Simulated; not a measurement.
A set of related cells and their size of the site moment on Ni.

Cell A: Ni (fcc, Fm-3m), 1 atom in the cell; spin state with PBE: net moment 0.6 μB a cell, k-point mesh 30×30×30 on the run's own vectors.
```
Ni
1.0
    0.00000     1.76047     1.76047
    1.76047     0.00000     1.76047
    1.76047     1.76047     0.00000
Ni
1
Direct
  0.00000   0.00000   0.00000
```

Cell B: Ni (fcc, Fm-3m), 32 atoms in the cell; spin state with PBE: parallel moments, net moment 20.1 μB a cell, k-point mesh 7×7×7 on the run's own vectors.
```
CELL_PARAMETERS angstrom
      7.04172     0.00000     0.00000
      0.00000     7.04172     0.00000
      0.00000     0.00000     7.04172
ATOMIC_POSITIONS crystal
  Ni 0.00000 0.00000 0.00000
  Ni 0.00000 0.25000 0.25000
  Ni 0.25000 0.00000 0.25000
  Ni 0.25000 0.25000 0.00000
  Ni 0.00000 0.00000 0.50000
  Ni 0.00000 0.25000 0.75000
  Ni 0.25000 0.00000 0.75000
  Ni 0.25000 0.25000 0.50000
  Ni 0.00000 0.50000 0.00000
  Ni 0.00000 0.75000 0.25000
  Ni 0.25000 0.50000 0.25000
  Ni 0.25000 0.75000 0.00000
  Ni 0.00000 0.50000 0.50000
  Ni 0.00000 0.75000 0.75000
  Ni 0.25000 0.50000 0.75000
  Ni 0.25000 0.75000 0.50000
  Ni 0.50000 0.00000 0.00000
  Ni 0.50000 0.25000 0.25000
  Ni 0.75000 0.00000 0.25000
  Ni 0.75000 0.25000 0.00000
  Ni 0.50000 0.00000 0.50000
  Ni 0.50000 0.25000 0.75000
  Ni 0.75000 0.00000 0.75000
  Ni 0.75000 0.25000 0.50000
  Ni 0.50000 0.50000 0.00000
  Ni 0.50000 0.75000 0.25000
  Ni 0.75000 0.50000 0.25000
  Ni 0.75000 0.75000 0.00000
  Ni 0.50000 0.50000 0.50000
  Ni 0.50000 0.75000 0.75000
  Ni 0.75000 0.50000 0.75000
  Ni 0.75000 0.75000 0.50000
```

Cell C: Ni (fcc, Fm-3m), 2 atoms in the cell; spin state with PBE: no moments (started antiparallel, and the moments collapsed to zero), k-point mesh 24×24×18 on the run's own vectors.
```
CELL_PARAMETERS angstrom
      2.48576     0.00000     0.00000
      0.00000     2.48576     0.00000
      0.00000     0.00000     3.51482
ATOMIC_POSITIONS crystal
  Ni 0.00000 0.00000 0.00000
  Ni 0.50000 0.50000 0.50000
```

All numbers come from an electronic-structure code, plane waves with PAW, its PAW set soft_1, cutoff 420 eV, 500 eV for r2SCAN. The structures are at rest with PBE; other levels are single points on them. Neutral cells; Fermi-Dirac smearing of at most 0.10 eV in the solids, energies taken to zero width. The lattices are those relaxed with PBE, so at other levels the solids can be strained, which adds to the spread. Larger cells are relaxed from a start prepared with the learned potential CHGNet, on a coarser mesh till forces fall under 0.03 eV/Å, which some starts already meet. The structures are the rest points that the relaxations reached, not proven lowest. Spin states are those reached from the starting moments, not proven ground states. A dispersion term ran beside these levels; it doesn't touch the electrons. Spin density integrated in a sphere around each atom; mean over the atoms, with the range where they differ.

Values (μB):

```
cell   PBE  r2SCAN
----  ----  ------
A     0.67    0.81
B     0.67    0.81
C     0.00    0.00
```

With PBE the value is lowest for C and highest for A and B. With r2SCAN the value is lowest for C and highest for A and B. All three cells describe the same fcc crystal, so the zero for C comes from its antiparallel start, not from the structure: the ground state of fcc Ni is ferromagnetic.
